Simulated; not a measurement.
Start of a relaxation of Ta(As,P) alloy cell Ta8As7P (NbAs type start), prepared with a machine-learned potential:

```
CELL_PARAMETERS angstrom
      1.72259    -1.72287    -5.87898
     -6.89272     0.00017    -0.00074
     -0.00017     6.89089     0.00012
ATOMIC_POSITIONS crystal
  Ta 0.00491 0.24536 0.74378
  Ta 0.00534 0.75727 0.74376
  Ta 0.00293 0.24509 0.25855
  Ta 0.00283 0.75729 0.25845
  Ta 0.49221 0.12428 0.86571
  Ta 0.50210 0.62374 0.87885
  Ta 0.49159 0.12449 0.38004
  Ta 0.50037 0.62317 0.37183
  P  0.16587 0.04156 0.54126
  As 0.16883 0.54237 0.54217
  As 0.16425 0.04098 0.04119
  As 0.16072 0.54040 0.04015
  As 0.66844 0.41334 0.16659
  As 0.66271 0.91964 0.16616
  As 0.67009 0.41814 0.66774
  As 0.66481 0.91489 0.66578
```

Computed with PBE (plane waves to 420 eV, PAW). No spin–orbit coupling; the runs are not spin-polarised. Its k-point mesh 5×5×5, Fermi–Dirac width 0.05 eV.

Held fixed: nothing of the cell; free forces relaxed under 0.03 eV/Å.

Q: What does it relax into, and how much energy is released?

A: The energy falls by 0.024 eV, and the end has space group P1.

```
CELL_PARAMETERS angstrom
      1.72572    -1.72054    -5.84922
     -6.90231     0.00011     0.00014
     -0.00011     6.88426    -0.00065
ATOMIC_POSITIONS crystal
  Ta 0.00355 0.24614 0.74518
  Ta 0.00400 0.75573 0.74524
  Ta 0.00348 0.24616 0.25674
  Ta 0.00203 0.75519 0.25633
  Ta 0.49495 0.12448 0.86841
  Ta 0.50183 0.62467 0.87706
  Ta 0.49411 0.12442 0.37873
  Ta 0.50092 0.62432 0.37357
  P  0.16608 0.04183 0.54150
  As 0.16907 0.54205 0.54230
  As 0.16402 0.04114 0.04106
  As 0.16200 0.54041 0.04051
  As 0.66710 0.41431 0.16721
  As 0.66210 0.91800 0.16589
  As 0.66886 0.41781 0.66671
  As 0.66390 0.91534 0.66555
```
